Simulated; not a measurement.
Response to strain in CdTe

Take CdTe in the rock salt structure (space group Fm-3m, No. 225; a = 6.0237 Å; a model cell; relaxed with 0.1 eV smearing) as the base. Axes: x, y, z lie along the cube axes.

Strains are applied to the cell and any free atomic positions relax; under biaxial strain the out-of-plane vector relaxes too; under stress the whole cell relaxes.

Computed with PBE-D3(BJ) (plane waves to 420 eV, PAW, no SOC).

Notes on the quantities. energy relative to the base: free energy F; pressure: mean of the normal stresses, compression positive.

| case | space group | energy relative to the base | pressure | shortest interatomic distance |
|---|---|---|---|---|
| base | Fm-3m (No. 225) | 0 meV/atom | 0.0 GPa | 3.012 Å |
| biaxial strain −4.89 %, plane normal [001], relaxed out of plane | I4/mmm (No. 139) | +57 meV/atom | 5.2 GPa | 2.865 Å |
| biaxial strain +4.42 %, plane normal [001], relaxed out of plane | I4/mmm (No. 139) | +32 meV/atom | -2.6 GPa | 2.946 Å |
| isotropic strain +0.82 % | Fm-3m (No. 225) | +2.7 meV/atom | -1.3 GPa | 3.037 Å |
| isotropic strain +2.67 % | Fm-3m (No. 225) | +27 meV/atom | -3.5 GPa | 3.092 Å |
| isotropic strain +3.04 % | Fm-3m (No. 225) | +34 meV/atom | -3.9 GPa | 3.103 Å |
| isotropic strain +4.18 % | Fm-3m (No. 225) | +62 meV/atom | -4.9 GPa | 3.138 Å |
| uniaxial strain ε_yy = +1.41 % | I4/mmm (No. 139) | +1.6 meV/atom | -0.7 GPa | 3.012 Å |
| uniaxial strain ε_zz = +1.30 % | I4/mmm (No. 139) | +1.4 meV/atom | -0.7 GPa | 3.012 Å |
| uniaxial stress, 0.5 GPa tension along x | I4/mmm (No. 139) | +0.2 meV/atom | – | 3.008 Å |

Stability under load was not tested beyond the relaxation. The base started in Pnma and relaxed to Fm-3m at this level. All final runs are without spin polarisation. This is not the structure that CdTe has at room temperature and ambient pressure.

The program is a quantum-chemistry and plane-wave code.
